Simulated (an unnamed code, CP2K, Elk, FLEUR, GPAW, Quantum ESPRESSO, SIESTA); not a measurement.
**One structure in several programs: SnS2 (P-3m1, 3 atoms in the cell)**

Self-consistent single point.

```xyz
3
Lattice="3.6861 0.0000 0.0000 -1.8430 3.1922 0.0000 0.0000 0.0000 6.2488" Properties=species:S:1:pos:R:3 pbc="T T T"
Sn     0.0000     0.0000     0.0000
S      0.0000     2.1282     1.4663
S      1.8430     1.0641     4.7825
```

All programs got the same cell, k-point mesh and kind of occupations (in the unnamed code's words: kpoints.mp_grid.grid = 7 7 4; scf.occupations.method = fermi_dirac; scf.occupations.width = 0.05 eV); potentials, basis and cutoffs are each program's usual ones.

```tsv
code	model	pressure (GPa)	largest force (eV/Å)	gap on the mesh (eV)	k-points	cutoff
Elk	PBE, all-electron FP-LAPW, Elk's shipped species files, APW+lo basis with extra local orbitals	–	–	1.604	28	rgkmax 8
unnamed code	PBE, PAW files	1.43	0.148	1.623	28	default
GPAW	PBE, GPAW PAW datasets PBE (gpaw-data 1.0.1)	1.10	0.117	1.633	28	550 eV
Quantum ESPRESSO	PBE, PSlibrary PAW (PBE) pseudopotentials	1.09	0.184	1.613	28	55 Ry
CP2K	PBE, GPW, DZVP-MOLOPT-SR-GTH basis, GTH-PBE potentials (GTH_POTENTIALS)	2.81	0.366	1.563	99	grid 400 Ry
SIESTA	GGA PBE, numerical atomic orbitals DZP, PseudoDojo PBE standard norm-conserving potentials (rewritten from UPF to PSML)	2.65	0.551	1.555	102	grid 300 Ry
FLEUR	PBE, all-electron FLAPW (FLEUR), scalar-relativistic valence	–	0.160	1.625	28	Kmax 4 1/bohr
```

A dash marks a value that a program does not give, or that is left out as unsure.

Gaps are read on the mesh.

The spread over the programs that give each value: pressure within 1.72 GPa; largest force within 0.434 eV/Å; gap on the mesh within 0.078 eV.

The starting cell comes from a database of computed structures (which also holds hypothetical and non-ambient phases and stackings), without a prior relaxation at this level. Its lattice was rescaled by a random factor within 2.5 % of one.

Question: Why do the programs differ, and what cannot be compared?

Answer: Differences of this kind can come from the potentials, where these differ, and from what each basis and cutoff leave unconverged. The valence holds different numbers of electrons (unnamed code 26, GPAW 26, Quantum ESPRESSO 26, CP2K 16, SIESTA 26, FLEUR 34). The zero of total energies and Fermi levels follows the potentials and each program's conventions, so they are not compared here. CP2K and SIESTA use small atom-centred bases, whose incompleteness enters pressures, forces and empty levels differently from a plane-wave cutoff. Elk and FLEUR treat all electrons, but the usual bases taken here (sphere radii, linearisation, local orbitals, empty states) were not tested for convergence, so the values are no reference for the others. The unnamed code's pressure is given at a fixed set of plane waves, as the other plane-wave codes print theirs. The programs reduce the same mesh by symmetry to different extents, which changes the work and not the result.

Keys are those of the unnamed code.
